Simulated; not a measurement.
Step 2 of the relaxation of Na on the Cu site in chalcopyrite CuGaSe2, charge 0: positions (Å) and forces (eV/Å). These are PBE, PAW (plane waves to 420 eV) values and carry that method's errors. 2×2×2 shifted k-points, no spin polarisation. The relaxation began from host sites, with small random moves.

```
64
Lattice="11.3397 0.0000 0.0000 0.0000 11.3397 0.0000 0.0000 0.0000 11.2672" Properties=species:S:1:pos:R:3:forces:R:3 pbc="T T T"
Na    -0.0091     0.0515     0.0222    0.0456   -0.2528   -0.1471
Cu     0.0334     2.8749     2.8652   -0.1070   -0.0988   -0.1228
Cu     2.8129     0.0046     8.4558    0.1293    0.0409   -0.1102
Cu     2.8362     2.8400     5.6446    0.0009   -0.0172   -0.0098
Ga    -0.0082     0.0037     5.6300    0.0424   -0.0219    0.0236
Ga    -0.0125     2.8760     8.4203    0.0577    0.0470   -0.0538
Ga     2.8879    -0.0058     2.8748   -0.0296    0.0123   -0.1175
Ga     2.8733     2.8679    -0.0038   -0.0220   -0.0599    0.0688
Se     1.5186     1.4930     1.5071    0.3243    0.4219    0.3586
Se     1.4290     4.2335     4.2414    0.0100    0.0377    0.0835
Se     1.4257     4.2930     9.8500    0.0101   -0.0085    0.0061
Se     1.4480     1.4237     7.0400   -0.0572    0.0123    0.0257
Se     4.2225     4.2556     7.0371   -0.0111   -0.0014   -0.0214
Se     4.2537     1.3832     9.8499   -0.0256    0.0247    0.0034
Se     4.2754     1.4667     4.2468    0.0381   -0.0522    0.0821
Se     4.2982     4.2709     1.4228    0.0592    0.0479   -0.0654
Cu     0.0113     5.6583    -0.0049   -0.0368    0.0114    0.0127
Cu     0.0287     8.4711     2.7973   -0.0877    0.0893    0.0859
Cu     2.8481     5.6632     8.4360   -0.0332    0.0260    0.0235
Cu     2.8322     8.5064     5.6379    0.0029   -0.0083   -0.0133
Ga    -0.0071     5.6740     5.6320    0.0348    0.0358   -0.0414
Ga    -0.0222     8.4587     8.4172    0.1355    0.0491    0.0097
Ga     2.8398     5.6725     2.8252   -0.0332    0.0257   -0.0182
Ga     2.8740     8.4716    -0.0052   -0.0044   -0.0301   -0.0071
Se     1.3906     7.0807     1.4031    0.0629   -0.0328   -0.0490
Se     1.4215     9.8859     4.2303   -0.0521   -0.0031   -0.0477
Se     1.5176     9.8225     9.7542   -0.0043   -0.1636   -0.0656
Se     1.4576     7.0731     7.0279   -0.0710   -0.0488   -0.0237
Se     4.2244     9.9139     7.0340   -0.0602    0.0898    0.0582
Se     4.2730     7.0330     9.8432    0.0302   -0.0371    0.0445
Se     4.2514     7.1207     4.2347   -0.0121    0.0337   -0.0249
Se     4.2998     9.9126     1.4167   -0.0202    0.0412   -0.0351
Cu     5.6627     0.0038    -0.0075    0.0170   -0.0131    0.0272
Cu     5.6646     2.8484     2.8218    0.0283   -0.0169   -0.0089
Cu     8.4418     0.0194     8.4051    0.1283   -0.0868    0.1158
Cu     8.5005     2.8378     5.6199    0.0312    0.0003   -0.0014
Ga     5.6663    -0.0056     5.6497    0.0177    0.0168   -0.0372
Ga     5.6644     2.8430     8.4445    0.0109   -0.0379    0.0298
Ga     8.4404    -0.0027     2.8573    0.1314    0.0169   -0.0797
Ga     8.4640     2.8871     0.0047    0.0814   -0.0316   -0.0503
Se     7.0416     1.4299     1.4083   -0.0381   -0.0150   -0.0140
Se     7.0863     4.2218     4.2277   -0.0238   -0.0012   -0.0032
Se     7.0676     4.3093     9.8446   -0.0816    0.0537    0.0602
Se     7.1099     1.4368     7.0250   -0.0539   -0.0062   -0.0524
Se     9.8721     4.2750     7.0190    0.0453   -0.0210   -0.0078
Se     9.8321     1.5197     9.7627   -0.4503    0.1622   -0.2659
Se     9.9193     1.4514     4.2231   -0.0209    0.0003   -0.0763
Se     9.9562     4.2568     1.4176    0.0321   -0.0368    0.0112
Cu     5.6622     5.6751     0.0062    0.0229   -0.0171   -0.0087
Cu     5.6641     8.4952     2.8183    0.0188   -0.0082    0.0220
Cu     8.4939     5.6692     8.4397    0.0166    0.0239    0.0165
Cu     8.5069     8.5031     5.6364    0.0137   -0.0104    0.0069
Ga     5.6701     5.6749     5.6317    0.0177   -0.0221    0.0075
Ga     5.6688     8.5015     8.4424    0.0062    0.0160    0.0184
Ga     8.5044     5.6681     2.8270    0.0466   -0.0010   -0.0119
Ga     8.4643     8.4641     0.0020   -0.0010    0.0475    0.0167
Se     7.0403     7.0635     1.4263   -0.0831   -0.0336   -0.0553
Se     7.0710     9.8732     4.2462   -0.1106    0.0288    0.0663
Se     7.0787     9.9469     9.8576    0.0358    0.0325   -0.0217
Se     7.1191     7.0881     7.0369    0.0198    0.0097   -0.0062
Se     9.8833     9.9226     7.0415   -0.0289    0.0414    0.0466
Se     9.9168     7.0416     9.8576   -0.0402   -0.0529    0.0471
Se     9.9186     7.1188     4.2279    0.0711    0.0258   -0.0013
Se     9.8208     9.8377     1.4933   -0.1772   -0.2741    0.2978
```

The cell's energy here lies 0.11 eV above the relaxed end, reached after 5 steps.
